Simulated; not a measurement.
Consider the following.

```
CELL_PARAMETERS angstrom
      8.15193     0.00000     0.00000
      4.07597     7.05978     0.00000
      4.07597    -2.35326     3.29037
ATOMIC_POSITIONS crystal
  Cs 0.00000 0.00000 0.00000
  Pb 0.00000 0.50000 0.50000
  Cl 0.50000 0.00000 0.00000
  Cl 0.00000 0.50000 0.00000
  Cl 0.50000 0.50000 0.00000
```

No spin polarisation.

Method: PBE/PAW, spin-orbit coupling left out. Γ-centred 6×6×6 mesh, Fermi–Dirac width 0.05 eV.

Predict the electron mass.

0.22 mₑ out of plane, 0.34 mₑ in plane (at R).

What band gap does the calculation give?

2.19 eV.

With Pb present, leaving out spin-orbit coupling can change the band edges. The cells carry an imposed strain or load. Masses are band curvatures over ±0.01 Å⁻¹ around the edge. Stability against distortions was not tested. The cell was made from CsPbCl3 in the cubic perovskite structure (space group Pm-3m, No. 221) by this change: biaxial strain +0.50 %, plane normal [111], relaxed out of plane. Many cubic perovskites are stable only at high temperature; tilts and polar distortions were not tested. This is not the structure that CsPbCl3 has at room temperature and ambient pressure.
